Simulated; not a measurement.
An H-capped Ge nanowire along [110], 24 atoms a period besides the caps, off equilibrium:

```yaml
crystal:
  lattice:
    - [26.00000, 0.00000, 0.00000]
    - [0.00000, 23.00000, 0.00000]
    - [0.00000, 0.00000, 4.07294]
  atoms:
    - { symbol: Ge, position: [0.26502, 0.46870, 0.00000] }
    - { symbol: Ge, position: [0.26502, 0.53130, 0.50000] }
    - { symbol: Ge, position: [0.34335, 0.34348, 0.50000] }
    - { symbol: Ge, position: [0.34335, 0.40609, 0.00000] }
    - { symbol: Ge, position: [0.34335, 0.59391, 0.50000] }
    - { symbol: Ge, position: [0.34335, 0.65652, 0.00000] }
    - { symbol: Ge, position: [0.42167, 0.28087, 0.50000] }
    - { symbol: Ge, position: [0.42167, 0.46870, 0.00000] }
    - { symbol: Ge, position: [0.42167, 0.53130, 0.50000] }
    - { symbol: Ge, position: [0.42167, 0.71913, 0.00000] }
    - { symbol: Ge, position: [0.50000, 0.34348, 0.50000] }
    - { symbol: Ge, position: [0.50000, 0.40609, 0.00000] }
    - { symbol: Ge, position: [0.50000, 0.59391, 0.50000] }
    - { symbol: Ge, position: [0.50000, 0.65652, 0.00000] }
    - { symbol: Ge, position: [0.57833, 0.28087, 0.50000] }
    - { symbol: Ge, position: [0.57833, 0.46870, 0.00000] }
    - { symbol: Ge, position: [0.57833, 0.53130, 0.50000] }
    - { symbol: Ge, position: [0.57833, 0.71913, 0.00000] }
    - { symbol: Ge, position: [0.65665, 0.34348, 0.50000] }
    - { symbol: Ge, position: [0.65665, 0.40609, 0.00000] }
    - { symbol: Ge, position: [0.65665, 0.59391, 0.50000] }
    - { symbol: Ge, position: [0.65665, 0.65652, 0.00000] }
    - { symbol: Ge, position: [0.73498, 0.46870, 0.00000] }
    - { symbol: Ge, position: [0.73498, 0.53130, 0.50000] }
    - { symbol: H, position: [0.21666, 0.43004, 0.00000] }
    - { symbol: H, position: [0.21666, 0.56996, 0.50000] }
    - { symbol: H, position: [0.29499, 0.30482, 0.50000] }
    - { symbol: H, position: [0.29499, 0.69518, 0.00000] }
    - { symbol: H, position: [0.42167, 0.24221, 0.80872] }
    - { symbol: H, position: [0.42167, 0.24221, 0.19128] }
    - { symbol: H, position: [0.42167, 0.75779, 0.69128] }
    - { symbol: H, position: [0.42167, 0.75779, 0.30872] }
    - { symbol: H, position: [0.57833, 0.24221, 0.19128] }
    - { symbol: H, position: [0.57833, 0.24221, 0.80872] }
    - { symbol: H, position: [0.57833, 0.75779, 0.69128] }
    - { symbol: H, position: [0.57833, 0.75779, 0.30872] }
    - { symbol: H, position: [0.70501, 0.30482, 0.50000] }
    - { symbol: H, position: [0.70501, 0.69518, 0.00000] }
    - { symbol: H, position: [0.78334, 0.43004, 0.00000] }
    - { symbol: H, position: [0.78334, 0.56996, 0.50000] }
```

Computed with PBE (plane waves to 420 eV, PAW). Mesh 1×1×8. No spin polarisation. It repeats along c; a and b span vacuum. An idealised model, cut from the bulk lattice. Values not marked SOC lack spin–orbit coupling. Fermi–Dirac width 0.02 eV.

Q: What forces act on the atoms (eV/Å, in the order given)?

A: 
```
atom      Fx      Fy      Fz
----  ------  ------  ------
Ge1    0.375   0.411   0.000
Ge2    0.375  -0.411   0.000
Ge3    0.506   0.233   0.000
Ge4   -0.165  -0.070   0.000
Ge5   -0.165   0.070   0.000
Ge6    0.506  -0.233   0.000
Ge7   -0.083   0.472   0.000
Ge8   -0.045  -0.046   0.000
Ge9   -0.045   0.046   0.000
Ge10  -0.083  -0.472   0.000
Ge11   0.000  -0.169   0.000
Ge12   0.000  -0.020   0.000
Ge13   0.000   0.020   0.000
Ge14   0.000   0.169   0.000
Ge15   0.083   0.472   0.000
Ge16   0.045  -0.046   0.000
Ge17   0.045   0.046   0.000
Ge18   0.083  -0.472   0.000
Ge19  -0.506   0.233   0.000
Ge20   0.165  -0.070   0.000
Ge21   0.165   0.070   0.000
Ge22  -0.506  -0.233   0.000
Ge23  -0.375   0.411   0.000
Ge24  -0.375  -0.411   0.000
H25   -0.195  -0.162   0.000
H26   -0.195   0.162   0.000
H27   -0.226  -0.128   0.000
H28   -0.226   0.128   0.000
H29    0.015  -0.107  -0.111
H30    0.015  -0.107   0.111
H31    0.015   0.107   0.111
H32    0.015   0.107  -0.111
H33   -0.015  -0.107   0.111
H34   -0.015  -0.107  -0.111
H35   -0.015   0.107   0.111
H36   -0.015   0.107  -0.111
H37    0.226  -0.128   0.000
H38    0.226   0.128   0.000
H39    0.195  -0.162   0.000
H40    0.195   0.162   0.000
```
